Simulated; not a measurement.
A structure of Ag 3C slid on a slip plane off equilibrium:

```yaml
crystal:
  lattice:
    - [2.93331, 0.00000, 0.00000]
    - [-1.46666, 2.54032, 0.00000]
    - [0.00000, 2.11694, 21.55535]
  atoms:
    - { symbol: Ag, position: [0.00000, 0.00000, 0.00000] }
    - { symbol: Ag, position: [0.28704, 0.57407, 0.11111] }
    - { symbol: Ag, position: [0.57407, 0.14815, 0.22222] }
    - { symbol: Ag, position: [0.86111, 0.72222, 0.33333] }
    - { symbol: Ag, position: [0.14815, 0.29630, 0.44444] }
    - { symbol: Ag, position: [0.43519, 0.87037, 0.55556] }
    - { symbol: Ag, position: [0.72222, 0.44444, 0.66667] }
    - { symbol: Ag, position: [0.00926, 0.01852, 0.77778] }
    - { symbol: Ag, position: [0.29630, 0.59259, 0.88889] }
```

Computed with PBE (plane waves to 420 eV, PAW). No spin–orbit coupling. Its k-point mesh 27×27×5, Fermi–Dirac width 0.1 eV.

Task: What forces act on the atoms (eV/Å, in the order given)?

Result: 
| atom | Fx | Fy | Fz |
|---|---|---|---|
| Ag1 | 0.000 | -0.266 | 0.242 |
| Ag2 | 0.000 | -0.004 | 0.016 |
| Ag3 | 0.000 | 0.000 | 0.001 |
| Ag4 | 0.000 | 0.000 | 0.000 |
| Ag5 | 0.000 | 0.000 | 0.000 |
| Ag6 | 0.000 | 0.000 | 0.000 |
| Ag7 | 0.000 | 0.000 | -0.001 |
| Ag8 | 0.000 | 0.004 | -0.016 |
| Ag9 | 0.000 | 0.266 | -0.242 |
